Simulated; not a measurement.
Start of a relaxation of HfS2 on HfS2 (HfS2 octahedral (1T); facing atoms over hollows or bridges):

```xyz
6
Lattice="3.6177 0.0000 0.0000 -1.8089 3.1330 0.0000 0.0000 0.0000 26.9000" Properties=species:S:1:pos:R:3 pbc="T T T"
S      1.8089     1.0443     9.0000
Hf     0.0000     0.0000    10.4500
S      0.0000     2.0887    11.9000
S      0.0000     0.0000    15.0000
Hf     0.0000     2.0887    16.4500
S      1.8089     1.0443    17.9000
```

These are PBE (plane waves to 420 eV, PAW) values and carry that method's errors. Spin–orbit coupling is left out. Its k-point mesh 9×9×1, Fermi–Dirac width 0.01 eV. A dipole correction is on.

Without a dispersion term the force test is met over a range of spacings. Held fixed: the whole cell; free forces relaxed under 0.012 eV/Å.

Problem. What does it relax into, and how much energy is released?

Solution. The energy falls by 0.044 eV, and the end has space group P-3m1, which the start had and the run cannot lower; the largest move of an atom within the cell is 0.525 Å (S1).

```xyz
6
Lattice="3.6177 0.0000 0.0000 -1.8089 3.1330 0.0000 0.0000 0.0000 26.9000" Properties=species:S:1:pos:R:3 pbc="T T T"
S      1.8089     1.0443     8.4752
Hf     0.0000     0.0000     9.9369
S      0.0000     2.0887    11.3986
S      0.0000     0.0000    15.5014
Hf     0.0000     2.0887    16.9631
S      1.8089     1.0443    18.4248
```
